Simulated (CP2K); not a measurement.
## Input and output of a self-consistent single point for the (001) slab of SrO (cut from a parent of space group no. 225; 4 atoms in the cell) (CP2K)

Level of theory: PBEsol, GPW, DZVP-MOLOPT-SR-GTH basis, GTH-PBE potentials (GTH_POTENTIALS) (CP2K 2026.2).

Input as run:

```
&GLOBAL
  PROJECT bulk
  RUN_TYPE ENERGY_FORCE
  PRINT_LEVEL MEDIUM
&END GLOBAL
&FORCE_EVAL
  METHOD Quickstep
  STRESS_TENSOR ANALYTICAL
  &DFT
    BASIS_SET_FILE_NAME BASIS_MOLOPT
    POTENTIAL_FILE_NAME GTH_POTENTIALS
    &QS
      METHOD GPW
      EPS_DEFAULT 1E-10
    &END QS
    &MGRID
      CUTOFF 500
      REL_CUTOFF 60
      NGRIDS 5
    &END MGRID
    &SCF
      SCF_GUESS ATOMIC
      EPS_SCF 1E-6
      MAX_SCF 100
      ADDED_MOS 6
      &DIAGONALIZATION
        ALGORITHM STANDARD
      &END DIAGONALIZATION
      &MIXING
        METHOD BROYDEN_MIXING
        ALPHA 0.3
        NBUFFER 8
      &END MIXING
      &SMEAR ON
        METHOD FERMI_DIRAC
        ELECTRONIC_TEMPERATURE [K] 580.23
      &END SMEAR
    &END SCF
    &KPOINTS
      SCHEME MONKHORST-PACK 4 4 1
      GAMMA_CENTERED T
    &END KPOINTS
    &XC
      &XC_FUNCTIONAL
        &PBE
          PARAMETRIZATION PBESOL
        &END PBE
      &END XC_FUNCTIONAL
    &END XC
    &PRINT
      &MO
        EIGENVALUES T
        OCCUPATION_NUMBERS T
        NDIGITS 8
        FILENAME mo
        &EACH
          QS_SCF 0
        &END EACH
        ADD_LAST NUMERIC
      &END MO
      &MULLIKEN ON
      &END MULLIKEN
    &END PRINT
  &END DFT
  &SUBSYS
    &CELL
      ABC 3.63042800 5.13420051 16.56718700
      ALPHA_BETA_GAMMA 90.00000000 90.00000000 135.00000000
      PERIODIC XYZ
    &END CELL
    &COORD
      SCALED
      O        0.00000000     0.50000000     0.57747800
      O        0.00000000     0.00000000     0.42252200
      Sr       0.00000000     0.00000000     0.57747800
      Sr       0.00000000     0.50000000     0.42252200
    &END COORD
    &KIND O
      BASIS_SET DZVP-MOLOPT-SR-GTH-q6
      POTENTIAL GTH-PBE-q6
    &END KIND
    &KIND Sr
      BASIS_SET DZVP-MOLOPT-SR-GTH-q10
      POTENTIAL GTH-PBE-q10
    &END KIND
  &END SUBSYS
  &PRINT
    &FORCES ON
    &END FORCES
    &STRESS_TENSOR ON
    &END STRESS_TENSOR
  &END PRINT
&END FORCE_EVAL
```

Output, abridged:

```
 GLOBAL| Method name                                                        CP2K
 GLOBAL| Project name                                                       bulk
 GLOBAL| Run type                                                   ENERGY_FORCE

 CELL| Volume [angstrom^3]:                                           218.355648
 CELL| Vector a [angstrom]:       3.630     0.000     0.000   |a| =     3.630428
 CELL| Vector b [angstrom]:      -3.630     3.630     0.000   |b| =     5.134201
 CELL| Vector c [angstrom]:       0.000     0.000    16.567   |c| =    16.567187
 CELL| Angle (b,c), alpha [degree]:                                    90.000000
 CELL| Angle (a,c), beta  [degree]:                                    90.000000
 CELL| Angle (a,b), gamma [degree]:                                   135.000000
 CELL| Numerically orthorhombic:                                              NO
 CELL| Periodicity                                                           XYZ

 DFT| Spin restricted Kohn-Sham (RKS) calculation                            RKS
 DFT| Multiplicity                                                             1
 DFT| Number of spin states                                                    1
 DFT| Charge                                                                   0
 DFT| XC density smoothing                                                  NONE
 DFT| XC derivatives                                                          PW

 QS| Method:                                                                 GPW
 QS| Density plane wave grid type                        NON-SPHERICAL FULLSPACE
 QS| Number of grid levels:                                                    5
 QS| Density cutoff [a.u.]:                                                250.0
 QS| Multi grid cutoff [a.u.]: 1) grid level                               250.0
   [... lines left out ...]
 BRILLOUIN| Wavefunction type                                            COMPLEX
 BRILLOUIN| List of Kpoints [2 Pi/Bohr]                                       10
 BRILLOUIN| Number           Weight            X              Y              Z
 BRILLOUIN|     1           0.12500       -0.25000       -0.25000        0.00000
 BRILLOUIN|     2           0.12500       -0.25000        0.00000        0.00000
 BRILLOUIN|     3           0.12500       -0.25000        0.25000        0.00000
   [... 7 lines left out ...]
 *******************************************************************************

 Extrapolation method: initial_guess

 Re-scaling the density matrix to get the right number of electrons
                  # Electrons              Trace(P)               Scaling factor
                           32                32.000                        1.000

 Number of electrons:                                                         32
 Number of occupied orbitals:                                                 16
 Number of molecular orbitals:                                                22

 Number of orbital functions:                                                 54
 Number of independent orbital functions:                                     54
 SCF WAVEFUNCTION OPTIMIZATION

  Step     Update method      Time    Convergence         Total energy    Change
     1 NoMix/Diag. 0.30E+00      -     2.17048098       -93.6869010298 -9.37E+01
     2 Broy./Diag. 0.30E+00      -     0.36510896       -90.0082093877  3.68E+00
     3 Broy./Diag. 0.30E+00      -     0.03892879       -93.5137039080 -3.51E+00
     4 Broy./Diag. 0.30E+00      -     0.02564228       -93.3085840335  2.05E-01
     5 Broy./Diag. 0.30E+00      -     0.02602828       -93.2164722687  9.21E-02
     6 Broy./Diag. 0.30E+00      -     0.01416436       -93.4992684332 -2.83E-01
     7 Broy./Diag. 0.30E+00      -     0.00824037       -93.4547358568  4.45E-02
   [... 6 lines left out ...]
    14 Broy./Diag. 0.30E+00      -     0.00004965       -93.5029915826  8.01E-04
    15 Broy./Diag. 0.30E+00      -     0.00004910       -93.5032831439 -2.92E-04
    16 Broy./Diag. 0.30E+00      -     0.00001146       -93.5033656637 -8.25E-05
    17 Broy./Diag. 0.30E+00      -     0.00000821       -93.5033912690 -2.56E-05
    18 Broy./Diag. 0.30E+00      -     0.00000087       -93.5034023307 -1.11E-05
  *** SCF run converged in    18 steps ***

  Electronic density on regular grids:        -31.9999999979        0.0000000021
  Core density on regular grids:               31.9999999978       -0.0000000022
  Total charge density on r-space grids:       -0.0000000000
  Total charge density g-space grids:          -0.0000000000

  Overlap energy of the core charge distribution:               0.00000000000000
  Self energy of the core charge distribution:               -200.59191073044698
  Core Hamiltonian energy:                                     49.24253835090283
  Hartree energy:                                              73.49134565689918
  Exchange-correlation energy:                                -15.64537560801268
  Electronic entropic energy:                                  -0.00000000000012
  Fermi energy:                                                 0.03025697504342

  Total energy:                                               -93.50340233065776
  Total energy (extrapolated to T->0):                        -93.50340233065771

                     Mulliken Population Analysis

 #  Atom  Element  Kind  Atomic population                           Net charge
       1     O        1          6.992786                             -0.992786
       2     O        1          6.992786                             -0.992786
       3     Sr       2          9.007214                              0.992786
       4     Sr       2          9.007213                              0.992787
 # Total charge                             32.000000                  0.000000

 ENERGY| Total FORCE_EVAL ( QS ) energy [hartree]            -93.503392843862940

 FORCES| Atomic forces [hartree/bohr]
 FORCES|   Atom     x               y               z               |f|
 FORCES|      1 -8.02845827E-15 -9.10345237E-15 -1.19073131E-02   1.19073131E-02
 FORCES|      2  6.61008904E-15 -6.15094061E-15  1.19073143E-02   1.19073143E-02
 FORCES|      3 -8.53721813E-16  1.43960896E-14  1.06529671E-03   1.06529671E-03
 FORCES|      4  3.71283072E-15  1.42860612E-14 -1.06529797E-03   1.06529797E-03
 FORCES| Sum     1.44073967E-15  1.34277578E-14 -5.68243369E-13
 FORCES| Total atomic force                                       5.68403824E-13

 STRESS| Analytical stress tensor [bar]
 STRESS|                        x                   y                   z
 STRESS|      x       -1.95589533306E+04  -7.73521328436E+00   2.69538378943E-10
 STRESS|      y       -7.73521328436E+00  -1.95773179961E+04  -2.61910938818E-10
 STRESS|      z        2.69538378943E-10  -2.61910938818E-10  -1.10251518775E+04
 STRESS| 1/3 Trace                                            -1.67204744014E+04
```

The run converged in 18 iterations.

The starting cell has typed, rounded lattice constants, without a prior relaxation at this level. The slab is cut from that crystal, and its faces are unrelaxed. Its lattice was rescaled by up to half a per cent. Spin polarisation is off, though cut faces can carry moments; a gap of a slab can lie between surface states. Values carry the incompleteness of an atom-centred basis. The potentials were made for another functional than the one used.
